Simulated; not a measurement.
Subject: the surface energy of the ScSi(010) slab, the mean of its two faces. Reaction: 4 ScSi (Cmcm) → cell A.

Cell A: a slab of ScSi (Cmcm) cut along (010), 8 atoms, rectangular cell of 3.67 × 4.00 Å (14.7 Å²), symmetry Pmma within 0.02 Å, 8.1 Å thick under 16 Å of vacuum, in-plane vectors held at the crystal's; planes from bottom to top: ScSi | Sc | Si × 2 | Sc | ScSi; all atoms within 0.5 Å of the crystal's sites, in a cell too small to show a reconstruction; the host is a cell whose start was taken from, or built on, an entry of a structure database, and that this text hasn't matched to a measured one; spin state with PBE: run without spin, k-point mesh 8×8×1.
```
ScSi
1.0
    3.66686     0.00000     0.00000
    0.00000     3.99540     0.00000
    0.00000     0.00000    24.31554
Sc Si
4 4
Cartesian
  2.75015   1.99770  10.76249
  0.91672   0.00000   8.44625
  2.75015   0.00000  15.86929
  0.91672   1.99770  13.55305
  2.75015   1.99770   8.08949
  0.91672   0.00000  11.37394
  2.75015   0.00000  12.94160
  0.91672   1.99770  16.22605
```

Reference: ScSi (Cmcm), 4 atoms in the cell, the relaxed perfect crystal repeated, atoms not moved again; this is a cell whose start was taken from, or built on, an entry of a structure database, and that this text hasn't matched to a measured one, k-point mesh 8×8×6 on the run's own vectors.

Computed with an electronic-structure code (plane waves, PAW), its PAW set soft_1, cutoff 420 eV, 500 eV for r2SCAN. The structures are at rest with PBE, within the held lattices; other levels are single points on them. Neutral cells; Fermi-Dirac smearing of at most 0.05 eV in the solids, energies taken to zero width. The lattices are those relaxed with PBE, so at other levels the solids can be strained, which adds to the spread. A dispersion term (D3(BJ), or D4 for r2SCAN) was computed beside these levels and is taken off wherever the name lacks it. Space groups of crystals are read within 0.01 Å. No zero-point or thermal terms. No structure search was made; lower ones may exist. No correction for cell size.

### Question
Estimate the value that r2SCAN returns for this input.

### Answer
1.73 J/m², for 4 ScSi (Cmcm) → cell A.

### Question
How does the value move with the functional?

### Answer
| Functional | value (J/m²) | less r2SCAN |
|---|---|---|
| PBE | 1.67 | -0.06 |

The levels shown span 0.06 J/m², from PBE (1.67) to r2SCAN (1.73).

The program is a quantum-chemistry and plane-wave code.
